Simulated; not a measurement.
Base system: KI in the rock salt structure (space group Fm-3m, No. 225; a = 7.182 Å). Axes: x, y, z lie along the cube axes.

All numbers come from plane-wave PAW DFT at the PBE level (unnamed code 420 eV), no SOC.

Strains are applied to the cell and any free atomic positions relax.

One change was made to it. Results:

The valley order (the lowest conduction-band minima on the path, energy above the VBM, named in the base's zone) changes from Γ 3.86 eV; X along ⟨100⟩ 5.02 eV to Γ 3.81 eV; X along [100] 5.04 eV; X along [001] 5.05 eV; the energy rises by 1.3 meV/atom.

**Question.** Name the change that was made.
A) uniaxial strain ε_zz = +3.00 %
B) uniaxial strain ε_zz = +2.00 %
C) uniaxial strain ε_zz = −3.00 %

**Answer.** B, uniaxial strain ε_zz = +2.00 %. For comparison, the valley order in the other runs: uniaxial strain ε_zz = +3.00 % gives Γ 3.79 eV; X along [100] 5.05 eV; X along [001] 5.07 eV; uniaxial strain ε_zz = −3.00 % gives Γ 3.92 eV; X along [001] 4.95 eV; X along [100] 4.98 eV.

Spin-orbit coupling, missing from the scalar runs, can matter with I. The levels and masses belong to the bands next to the band gap. Whether these cells are dynamically stable was not tested.
